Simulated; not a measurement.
Start from V in the bcc (W type) structure (space group Im-3m, No. 229; a = 2.959 Å).

The other end (x = 1) is Sc in the bcc (W type) structure (space group Im-3m, No. 229; the high-temperature phase of Sc, which is hcp at ambient conditions): 23.87 Å³/atom, gap zero.

Method: PBEsol/PAW, no spin-orbit coupling.

For the base:

| Property | Result |
|---|---|
| Shortest interatomic distance | 2.562 Å |

Modification: Sc replaces 50.0 % of the V, ordered in a cell of 4 atoms (starting symmetry P2_1/m) and fully relaxed.

Tabulated Pauling electronegativity and covalent radius: V 1.63, 1.53 Å; Sc 1.36, 1.70 Å.

Starting cell:

```yaml
crystal:
  lattice:
    - [-1.66339, 1.66339, 1.66339]
    - [3.32677, 3.32677, 0.00000]
    - [-1.66339, 1.66339, -4.99016]
  atoms:
    - { symbol: V, position: [0.00000, 0.00000, 0.00000] }
    - { symbol: Sc, position: [0.50000, 0.00000, 0.50000] }
    - { symbol: Sc, position: [0.25000, 0.50000, 0.75000] }
    - { symbol: V, position: [0.75000, 0.50000, 0.25000] }
```

Problem. What does the calculation give for the mixing energy after the change?

Solution. The mixing energy amounts to +0.19 eV/atom (to 0.01 eV only: unlike meshes or grids) (against bcc Sc, not the ambient hcp phase).

Problem. What happens to the shortest interatomic distance?

Solution. The shortest interatomic distance falls by 0.073 Å, from 2.562 Å to 2.489 Å. The atoms move well off their bcc sites in the relaxation, and the shortest contact is between V atoms.

Problem. What does the calculation give for the deviation of the volume from the linear after the change?

Solution. The deviation of the volume from the linear (Vegard-type) interpolation comes out as -4.5 %.

Each cell is one ordered arrangement of few atoms, which overstates ordering effects compared with a random alloy. Whether these cells are dynamically stable was not tested. Seeded moments were not kept for x(Sc) = 0.5, 4 atoms, P2_1/m and the base. The final runs are not spin-polarised. Sc has a high density of states at the Fermi level and may be magnetic at this level.
